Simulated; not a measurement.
The parent structure is IrO2 in the rutile structure (space group P4_2/mnm, No. 136; a = 4.4718 Å, c = 3.1536 Å).

Structures relaxed with the program, PBEsol, PAW, cutoff 420 eV, without spin-orbit coupling.

Base:

Simulated powder pattern, Cu Kα, λ = 1.54184 Å (kinematic, ideal powder, no thermal factors, no anomalous dispersion; the 10 strongest lines at most, above 2 %, up to 2θ = 90°):

```tsv
2θ (°)	I/Imax (%)	hkl
28.22	100	(110)
34.81	98	(101)
40.34	29	(200)
54.32	69	(211)
58.37	15	(220)
66.07	17	(310)
66.23	19	(112)
69.79	19	(301)
73.49	11	(202)
83.81	17	(321)
```

One thing is altered: every lattice vector is stretched by 0.53 %, atoms relaxed at fixed cell.

After the change:

Simulated powder pattern, Cu Kα, λ = 1.54184 Å (kinematic, ideal powder, no thermal factors, no anomalous dispersion; the 10 strongest lines at most, above 2 %, up to 2θ = 90°):

| 2θ (°) | d (Å) | I/Imax (%) | hkl |
|---|---|---|---|
| 28.07 | 3.179 | 100 | (110) |
| 34.62 | 2.591 | 98 | (101) |
| 40.12 | 2.248 | 29 | (200) |
| 54.01 | 1.698 | 70 | (211) |
| 58.03 | 1.589 | 15 | (220) |
| 65.68 | 1.422 | 17 | (310) |
| 65.84 | 1.419 | 19 | (112) |
| 69.37 | 1.355 | 19 | (301) |
| 73.04 | 1.295 | 11 | (202) |
| 83.27 | 1.160 | 17 | (321) |

The indices refer to the base's conventional cell; one index is shown for lines that coincide.

The changed cell carries an imposed strain; the base is relaxed. Stability against distortions was not tested. No Hubbard U is applied, and correlation can decide whether such a compound is a metal. The final runs are not spin-polarised.
